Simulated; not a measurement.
**C under a change: electrons 1.5×10^21 cm⁻³**

The parent structure is C in the diamond structure (space group Fd-3m, No. 227; a = 3.560 Å).

Perturbation: electron doping at 1.5×10^21 cm⁻³ (0.0169 per cell), with a uniform compensating background at fixed cell and a 300 K Fermi–Dirac width.

Level of theory: r2SCAN, PAW, cutoff 500 eV, scalar-relativistic without spin-orbit coupling. k-mesh 36×36×36 (Γ-centred); smearing 0.0259 eV (Fermi–Dirac).

```tsv
quantity	base	changed	shift
gap between the host's bands	4.36 eV	4.35 eV	-0.01 eV
gap character	indirect, Γ → a point along ⟨100⟩, 1.27 Å⁻¹ from Γ	indirect, Γ → a point along ⟨100⟩, 1.27 Å⁻¹ from Γ	–
Fermi level relative to the doped band's edge (positive inside the band; to 0.05 eV)	–	+0.30 eV	–
```

Charged cell with a jellium background: band edges are those of the host's band count, and energies are not comparable with the neutral cell. Relaxations keep the symmetry of their start, so a distortion to a lower symmetry or another phase is not found.
